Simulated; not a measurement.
Given:

```yaml
crystal:
  lattice:
    - [2.49814, 1.44230, 4.50643]
    - [-2.49814, 1.44230, 4.50643]
    - [0.00000, -2.88460, 4.50643]
  atoms:
    - { symbol: Cr, position: [0.34971, 0.34971, 0.34971] }
    - { symbol: Cr, position: [0.15029, 0.15029, 0.15029] }
    - { symbol: Cr, position: [0.65029, 0.65029, 0.65029] }
    - { symbol: Cr, position: [0.84971, 0.84971, 0.84971] }
    - { symbol: O, position: [0.55167, 0.94833, 0.25000] }
    - { symbol: O, position: [0.25000, 0.55167, 0.94833] }
    - { symbol: O, position: [0.94833, 0.25000, 0.55167] }
    - { symbol: O, position: [0.44833, 0.05167, 0.75000] }
    - { symbol: O, position: [0.75000, 0.44833, 0.05167] }
    - { symbol: O, position: [0.05167, 0.75000, 0.44833] }
```

Spin-polarised, with starting moments of sign Cr+ Cr+ Cr+ Cr+ O0 O0 O0 O0 O0 O0.

All numbers come from r2SCAN, PAW, 500 eV (spin-orbit coupling left out). Settings: 8×8×8 k-points, 0.05 eV Fermi–Dirac smearing.

Q: Predict the largest site moment and space group.

A: 
* **Largest site moment**: 2.46 μB
* **Space group**: R-3c (No. 167)

A substituted structure can be a hypothetical phase: it was relaxed in the symmetry of its start and not tested for stability. No Hubbard U is applied, and the spin state is the run's own (Cr2O3 ferromagnetic); such oxides and halides can in reality be antiferromagnetic insulators.
